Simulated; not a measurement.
Take BeTe in the zinc blende structure (space group F-43m, No. 216; a = 5.664 Å) as the base. Axes: x, y, z lie along the cube axes.

The values are results of PBE, no spin-orbit coupling, not measurements.

Strains are applied to the cell and any free atomic positions relax; under biaxial strain the out-of-plane vector relaxes too.

One change was made to it. Results:

```json
[
 {"quantity": "energy relative to the base (free energy F)", "base": "0 meV/atom", "after": "+5.3 meV/atom"},
 {"quantity": "band gap", "base": "2.03 eV", "after": "1.98 eV"},
 {"quantity": "shortest interatomic distance", "base": "2.452 Å", "after": "2.476 Å"}
]
```

**Question.** Which of these changes matches the shifts?
(A) biaxial strain +1.38 %, plane normal [001], relaxed out of plane
(B) biaxial strain −2.63 %, plane normal [001], relaxed out of plane
(C) uniaxial strain ε_zz = +2.83 %
(D) biaxial strain −0.36 %, plane normal [001], relaxed out of plane
(E) uniaxial strain ε_zz = +5.20 %

**Answer.** C, uniaxial strain ε_zz = +2.83 %. For comparison, the energy relative to the base in the other runs: biaxial strain −2.63 %, plane normal [001], relaxed out of plane gives +11 meV/atom; uniaxial strain ε_zz = +5.20 % gives +18 meV/atom; biaxial strain +1.38 %, plane normal [001], relaxed out of plane gives +2.7 meV/atom; biaxial strain −0.36 %, plane normal [001], relaxed out of plane gives +0.2 meV/atom.

Spin-orbit coupling, missing from the scalar runs, can matter with Te. Whether these cells are dynamically stable was not tested.
